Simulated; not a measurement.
Start of a relaxation of (CaS)6/(LiBr)6 rock salt (001) superlattice on CaS:

```yaml
crystal:
  lattice:
    - [4.03887, 0.00000, 0.00000]
    - [0.00000, 4.03887, 0.00000]
    - [0.00000, 0.00000, 33.20131]
  atoms:
    - { symbol: Ca, position: [0.00000, 0.00000, 0.00000] }
    - { symbol: S, position: [0.50000, 0.50000, 0.00000] }
    - { symbol: Ca, position: [0.50000, 0.50000, 0.08602] }
    - { symbol: S, position: [0.00000, 0.00000, 0.08602] }
    - { symbol: Ca, position: [0.00000, 0.00000, 0.17204] }
    - { symbol: S, position: [0.50000, 0.50000, 0.17204] }
    - { symbol: Ca, position: [0.50000, 0.50000, 0.25805] }
    - { symbol: S, position: [0.00000, 0.00000, 0.25805] }
    - { symbol: Ca, position: [0.00000, 0.00000, 0.34407] }
    - { symbol: S, position: [0.50000, 0.50000, 0.34407] }
    - { symbol: Ca, position: [0.50000, 0.50000, 0.43009] }
    - { symbol: S, position: [0.00000, 0.00000, 0.43009] }
    - { symbol: Li, position: [0.00000, 0.00000, 0.51342] }
    - { symbol: Br, position: [0.50000, 0.50000, 0.51342] }
    - { symbol: Li, position: [0.50000, 0.50000, 0.59407] }
    - { symbol: Br, position: [0.00000, 0.00000, 0.59407] }
    - { symbol: Li, position: [0.00000, 0.00000, 0.67472] }
    - { symbol: Br, position: [0.50000, 0.50000, 0.67472] }
    - { symbol: Li, position: [0.50000, 0.50000, 0.75537] }
    - { symbol: Br, position: [0.00000, 0.00000, 0.75537] }
    - { symbol: Li, position: [0.00000, 0.00000, 0.83602] }
    - { symbol: Br, position: [0.50000, 0.50000, 0.83602] }
    - { symbol: Li, position: [0.50000, 0.50000, 0.91667] }
    - { symbol: Br, position: [0.00000, 0.00000, 0.91667] }
```

Calculation: PBE (plane waves to 420 eV, PAW). Spin–orbit coupling is left out. Its k-point mesh 6×6×1, Fermi–Dirac width 0.01 eV.

Held fixed: cell quantities a, b, angles; free forces relaxed under 0.02 eV/Å.

Question: What does it relax into, and how much energy is released?

Answer: The energy falls by 0.188 eV, and the end has space group P4/nmm, which the start had and the run cannot lower.

```yaml
crystal:
  lattice:
    - [4.03887, 0.00000, 0.00000]
    - [0.00000, 4.03887, 0.00000]
    - [0.00000, 0.00000, 33.33537]
  atoms:
    - { symbol: Ca, position: [0.00000, 0.00000, 0.00218] }
    - { symbol: S, position: [0.50000, 0.50000, 0.00005] }
    - { symbol: Ca, position: [0.50000, 0.50000, 0.08616] }
    - { symbol: S, position: [0.00000, 0.00000, 0.08679] }
    - { symbol: Ca, position: [0.00000, 0.00000, 0.17233] }
    - { symbol: S, position: [0.50000, 0.50000, 0.17209] }
    - { symbol: Ca, position: [0.50000, 0.50000, 0.25776] }
    - { symbol: S, position: [0.00000, 0.00000, 0.25799] }
    - { symbol: Ca, position: [0.00000, 0.00000, 0.34393] }
    - { symbol: S, position: [0.50000, 0.50000, 0.34329] }
    - { symbol: Ca, position: [0.50000, 0.50000, 0.42790] }
    - { symbol: S, position: [0.00000, 0.00000, 0.43004] }
    - { symbol: Li, position: [0.00000, 0.00000, 0.50784] }
    - { symbol: Br, position: [0.50000, 0.50000, 0.51544] }
    - { symbol: Li, position: [0.50000, 0.50000, 0.59617] }
    - { symbol: Br, position: [0.00000, 0.00000, 0.59388] }
    - { symbol: Li, position: [0.00000, 0.00000, 0.67407] }
    - { symbol: Br, position: [0.50000, 0.50000, 0.67516] }
    - { symbol: Li, position: [0.50000, 0.50000, 0.75602] }
    - { symbol: Br, position: [0.00000, 0.00000, 0.75493] }
    - { symbol: Li, position: [0.00000, 0.00000, 0.83391] }
    - { symbol: Br, position: [0.50000, 0.50000, 0.83621] }
    - { symbol: Li, position: [0.50000, 0.50000, 0.92224] }
    - { symbol: Br, position: [0.00000, 0.00000, 0.91465] }
```
